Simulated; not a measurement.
# How far PBE and r2SCAN part for Al2Cu, uniaxial strain ε_yy = −0.84 %

Start from Al2Cu (space group I4/mcm, No. 140; a = 6.0594 Å, c = 4.8739 Å). Axes: x, y, z lie along a, b, c of the conventional cell.

(Cell as relaxed with PBE.)

Levels (PAW, earlier PAW set): PBE (420 eV, spin-orbit coupling left out); r2SCAN (500 eV, no spin-orbit coupling).

Each level relaxes its own structure.

```csv
base,PBE,r2SCAN
volume per atom,14.91 Å³,14.40 Å³
lattice parameter a,6.059 Å,6.006 Å
band gap,zero,zero
```

Perturbation: uniaxial strain ε_yy = −0.84 %, all other strain components held at zero; the atoms relax in the strained cell.

| quantity | PBE | r2SCAN |
|---|---|---|
| shortest interatomic distance | 2.437 Å | 2.395 Å |
| energy relative to the base (free energy F) | +0.5 meV/atom | +0.6 meV/atom |
| band gap | zero | zero |

PBE's shortest interatomic distance lies 0.042 Å above r2SCAN's (1.7 %); the two agree on the band gap. Neither level is exact; r2SCAN is the comparison here, not a measurement.

Without a gap, meshes like the base's 12×12×12 leave anisotropic stresses uncertain by several tenths of a GPa, and small strain energies with them. Stability against distortions was not tested. The final runs are not spin-polarised.
